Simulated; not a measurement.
The parent structure is ZrS₂ in the CdI2 type structure (space group P-3m1, No. 164; a = 3.635 Å, c = 5.720 Å; layered, stacked along the Cartesian z axis). Axes: x lies along a and z along c of the hexagonal cell.

Structures relaxed with PBE-D3(BJ), no SOC.

Base:

Simulated powder pattern, Cu Kα1, λ = 1.54056 Å (kinematic, ideal powder, no thermal factors, no anomalous dispersion; the 10 strongest lines at most, above 2 %, up to 2θ = 90°):

```csv
2θ (°),I/Imax (%),hkl
15.48,69,(001)
28.33,20,(100)
32.44,100,(011)
42.68,59,(102)
50.15,29,(110)
52.81,17,(111)
56.37,18,(103)
61.01,15,(201)
67.92,14,(022)
89.05,15,(212)
```

Perturbation: uniaxial stress, 5 GPa tension along x; all other stress components relax to zero.

After the change:

Simulated powder pattern, Cu Kα1, λ = 1.54056 Å (kinematic, ideal powder, no thermal factors, no anomalous dispersion; the 10 strongest lines at most, above 2 %, up to 2θ = 90°):

```
2θ (°)  I/Imax (%)       hkl
------  ----------  --------
15.60          100     (001)
27.50           20     (100)
31.89           93  (1 0 -1)
32.49           44     (011)
42.11           30     (102)
42.50           28  (1 0 -2)
47.92           16  (2 -1 0)
49.97           27     (110)
56.03           17     (103)
59.10           15     (201)
```

The indices refer to the base's conventional cell; one index is shown for lines that coincide. The space group is now C2/m (No. 12).

Load acts through the strain it causes; cell and atoms are relaxed under it. Beyond what the load breaks, stability against distortions was not tested.
